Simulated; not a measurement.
Start of a relaxation of (AlSb)7/(HgTe)7 zinc blende (110) superlattice on AlSb (the substrate's cell is 0.1 % off cubic on its mesh, so the two in-plane strains differ):

```yaml
crystal:
  lattice:
    - [4.40354, 0.00000, 0.00000]
    - [0.00000, 6.21988, 0.00000]
    - [0.00000, 0.00000, 32.63323]
  atoms:
    - { symbol: Al, position: [0.00000, 0.00000, 0.00000] }
    - { symbol: Sb, position: [0.50000, 0.25000, 0.00000] }
    - { symbol: Al, position: [0.50000, 0.50000, 0.06747] }
    - { symbol: Sb, position: [0.00000, 0.75000, 0.06747] }
    - { symbol: Al, position: [0.00000, 0.00000, 0.13494] }
    - { symbol: Sb, position: [0.50000, 0.25000, 0.13494] }
    - { symbol: Al, position: [0.50000, 0.50000, 0.20241] }
    - { symbol: Sb, position: [0.00000, 0.75000, 0.20241] }
    - { symbol: Al, position: [0.00000, 0.00000, 0.26988] }
    - { symbol: Sb, position: [0.50000, 0.25000, 0.26988] }
    - { symbol: Al, position: [0.50000, 0.50000, 0.33735] }
    - { symbol: Sb, position: [0.00000, 0.75000, 0.33735] }
    - { symbol: Al, position: [0.00000, 0.00000, 0.40482] }
    - { symbol: Sb, position: [0.50000, 0.25000, 0.40482] }
    - { symbol: Hg, position: [0.50000, 0.50000, 0.47625] }
    - { symbol: Te, position: [0.00000, 0.75000, 0.47625] }
    - { symbol: Hg, position: [0.00000, 0.00000, 0.55164] }
    - { symbol: Te, position: [0.50000, 0.25000, 0.55164] }
    - { symbol: Hg, position: [0.50000, 0.50000, 0.62702] }
    - { symbol: Te, position: [0.00000, 0.75000, 0.62702] }
    - { symbol: Hg, position: [0.00000, 0.00000, 0.70241] }
    - { symbol: Te, position: [0.50000, 0.25000, 0.70241] }
    - { symbol: Hg, position: [0.50000, 0.50000, 0.77780] }
    - { symbol: Te, position: [0.00000, 0.75000, 0.77780] }
    - { symbol: Hg, position: [0.00000, 0.00000, 0.85318] }
    - { symbol: Te, position: [0.50000, 0.25000, 0.85318] }
    - { symbol: Hg, position: [0.50000, 0.50000, 0.92857] }
    - { symbol: Te, position: [0.00000, 0.75000, 0.92857] }
```

Calculation: PBE (plane waves to 420 eV, PAW). Spin–orbit coupling is left out. Its k-point mesh 7×5×1, Fermi–Dirac width 0.01 eV.

Held fixed: cell quantities a, b, angles; free forces relaxed under 0.02 eV/Å.

Problem. What does it relax into, and how much energy is released?

Solution. The energy falls by 0.817 eV, and the end has space group Pmm2, which the start had and the run cannot lower.

```yaml
crystal:
  lattice:
    - [4.40354, 0.00000, 0.00000]
    - [0.00000, 6.21988, 0.00000]
    - [0.00000, 0.00000, 32.84445]
  atoms:
    - { symbol: Al, position: [0.00000, 0.97914, 0.00064] }
    - { symbol: Sb, position: [0.50000, 0.22066, 0.00376] }
    - { symbol: Al, position: [0.50000, 0.47513, 0.06941] }
    - { symbol: Sb, position: [0.00000, 0.72358, 0.06743] }
    - { symbol: Al, position: [0.00000, 0.97373, 0.13492] }
    - { symbol: Sb, position: [0.50000, 0.22332, 0.13582] }
    - { symbol: Al, position: [0.50000, 0.47431, 0.20241] }
    - { symbol: Sb, position: [0.00000, 0.72435, 0.20241] }
    - { symbol: Al, position: [0.00000, 0.97373, 0.26990] }
    - { symbol: Sb, position: [0.50000, 0.22332, 0.26900] }
    - { symbol: Al, position: [0.50000, 0.47513, 0.33541] }
    - { symbol: Sb, position: [0.00000, 0.72358, 0.33739] }
    - { symbol: Al, position: [0.00000, 0.97914, 0.40418] }
    - { symbol: Sb, position: [0.50000, 0.22066, 0.40106] }
    - { symbol: Hg, position: [0.50000, 0.48911, 0.46719] }
    - { symbol: Te, position: [0.00000, 0.78127, 0.47591] }
    - { symbol: Hg, position: [0.00000, 0.02604, 0.55252] }
    - { symbol: Te, position: [0.50000, 0.30309, 0.54893] }
    - { symbol: Hg, position: [0.50000, 0.50991, 0.62589] }
    - { symbol: Te, position: [0.00000, 0.79198, 0.62661] }
    - { symbol: Hg, position: [0.00000, 0.01311, 0.70241] }
    - { symbol: Te, position: [0.50000, 0.29428, 0.70241] }
    - { symbol: Hg, position: [0.50000, 0.50991, 0.77893] }
    - { symbol: Te, position: [0.00000, 0.79198, 0.77821] }
    - { symbol: Hg, position: [0.00000, 0.02604, 0.85230] }
    - { symbol: Te, position: [0.50000, 0.30309, 0.85590] }
    - { symbol: Hg, position: [0.50000, 0.48911, 0.93763] }
    - { symbol: Te, position: [0.00000, 0.78127, 0.92891] }
```
